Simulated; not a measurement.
## W on the 1x1 (111) surface of fcc Ni, ferromagnetic, one in a 2x2 cell, started at the site 'top Ni'

Method: PBE (plane waves to 420 eV, PAW).

Set-up: 17 atoms, 6.0 Å thick at the start under the adsorbate (thin: gaps and levels are the slab's own); mesh 7x7x1; 0.1 eV smearing; dipole correction on; 8 atoms held, the rest relaxed; start symmetry kept, larger cells not searched; spin-polarised, no spin-orbit, no U, no dispersion correction. At the end it is bonded to 7 Ni. In PBE this state lies 0.25 eV over the lowest of the starts that converged ('hollow Ni-Ni-Ni over Ni at depth 2.0 Å').

The adsorption energy against an atom of bcc W is 3.57 eV and the work function of the top face comes out as 3.80 eV. The change of the work function comes out as -1.28 eV and the change of the step from the bottom to the top vacuum level, against the clean slab comes out as -1.27 eV. The energy released by relaxation comes out as 3.04 eV. The height of the binding atom over the mean of the host atoms within 0.3 Å of the top one comes out as 0.982 Å and the magnetic moment of the cell is 8.07 μB. The nearest host atoms of the binding atom comes out as Ni at 2.12 Å, Ni at 2.68 Å, Ni at 2.68 Å, the largest move of a host atom is 0.79 Å and the cost comes out as around 50 core-minutes (rough).

A negative adsorption energy means that the adsorbate is more stable on the surface than in its reference.
